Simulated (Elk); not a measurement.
Several settings converged on Pb (P-3m1, 2 atoms in the cell)

```yaml
crystal:
  lattice:
    - [3.45423, 0.00000, 0.00000]
    - [-1.72712, 2.99145, 0.00000]
    - [0.00000, 0.00000, 5.96740]
  atoms:
    - { symbol: Pb, position: [0.33333, 0.66667, 0.25838] }
    - { symbol: Pb, position: [0.66667, 0.33333, 0.75000] }
```

Base method: PBEsol, all-electron FP-LAPW, Elk's shipped species files, default APW+lo basis (Elk 10.2.4).

Base settings: xctype = 22; swidth = 0.00367493 Ha; ngridk = 4 4 2; maxscl = 100.

**The density cutoff**

The second cell is the first with its lattice scaled by 0.98.

The mesh stays at the base's, so the ladder's end is converged at best in this setting alone.

Only quantities that move along the ladder and can be compared are tabulated.

```tsv
gmaxvr	free energy less the last step's (meV/atom)	energy of the compressed cell less the first (meV/atom)
5 1/bohr	-15.30	-16.71
5.6 1/bohr	-2.53	-18.11
6.1 1/bohr	-2.08	-19.80
7.1 1/bohr	-0.92	-19.33
7.9 1/bohr	-0.23	-19.49
8.7 1/bohr	-0.45	-19.45
10 1/bohr	0.00	-19.40
```

Coarsest gmaxvr that holds the free energy within 1 meV/atom of the last step, with all finer ones: 7.1 1/bohr; the step before is off by 2.1 meV/atom.

Coarsest gmaxvr that holds the energy of the compressed cell less the first within 1 meV/atom of the last step, with all finer ones: 6.1 1/bohr; the step before is off by 1.3 meV/atom.

The energy difference between the two cells stays within 1 meV/atom of the last step's from 6.1 1/bohr on, the total only from 7.1 1/bohr on: much of the error is common to both cells and cancels.

**The setting gmaxvr**

The mesh stays at the base's, so the ladder's end is converged at best in this setting alone.

Only quantities that move along the ladder and can be compared are tabulated.

| gmaxvr | free energy less the last step's (meV/atom) |
|---|---|
| 8 1/bohr | -2.89 |
| 12 1/bohr | -2.20 |
| 14 1/bohr | -1.51 |
| 16 1/bohr | -1.22 |
| 20 1/bohr | -0.59 |
| 24 1/bohr | 0.00 |

State of the free energy at the end of the ladder: still drifting one way, by 1.2 meV/atom over the last two steps, so the last step is no safe reference.

**The setting lmaxapw**

The mesh stays at the base's, so the ladder's end is converged at best in this setting alone.

Only quantities that move along the ladder and can be compared are tabulated.

```tsv
lmaxapw	free energy less the last step's (meV/atom)
6	-9.66
7	-4.62
9	-0.25
10	0.00
12	0.01
14	0.00
```

Coarsest lmaxapw that holds the free energy within 0.5 meV/atom of the last step, with all finer ones: 9; the step before is off by 4.6 meV/atom.

On the base run: the starting cell comes from a database of computed structures (which also holds hypothetical and non-ambient phases and stackings), without a prior relaxation at this level. Its lattice was rescaled by up to half a per cent. One atom was moved a little off its site on purpose. Values depend on the basis (sphere radii, cutoffs, local orbitals), which need not be converged. Without a gap this mesh is coarse (it stands for a supercell whose shortest vector is 12 Å).

Left out of this page: 2 runs of the series outside the window shown, repeating another row's setting, or not comparable.
